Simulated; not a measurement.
Seebeck coefficient (μV/K, mean over directions) of p-type 2H-SiC (wurtzite, P6_3mc) against carrier density, r2SCAN with spin-orbit coupling, rigid bands. Computed gap 2.65 eV; densities at which minority carriers matter at this gap, or further valleys turn the trend, are left out. Conductivity mass 1.23 mₑ (harmonic mean over directions), N_v = 6.1e19 cm⁻³ at 300 K.

| hole density | 300 K | 500 K | 800 K |
|---|---|---|---|
| 1e16 cm⁻³ | 980 | 1050 | 1115 |
| 1e17 cm⁻³ | 782 | ___ | 917 |
| 1e18 cm⁻³ | 583 | 653 | ___ |
| 3e18 cm⁻³ | 489 | 558 | 624 |
| 1e19 cm⁻³ | 386 | 455 | 520 |
| 3e19 cm⁻³ | 293 | 361 | 426 |
| 1e20 cm⁻³ | 196 | 261 | 324 |
| 3e20 cm⁻³ | 120 | 177 | 235 |
| 1e21 cm⁻³ | ___ | 102 | 146 |

Problem. What belongs in the gaps?

Solution. 
- 1e17 cm⁻³, 500 K: 851
- 1e18 cm⁻³, 800 K: 718
- 1e21 cm⁻³, 300 K: 66

Rigid bands with a gap fixed in temperature, one relaxation time for all states, no polarons or phonon drag, and whether or not such doping can be reached. Geometry: cell and atoms relaxed with PBEsol.
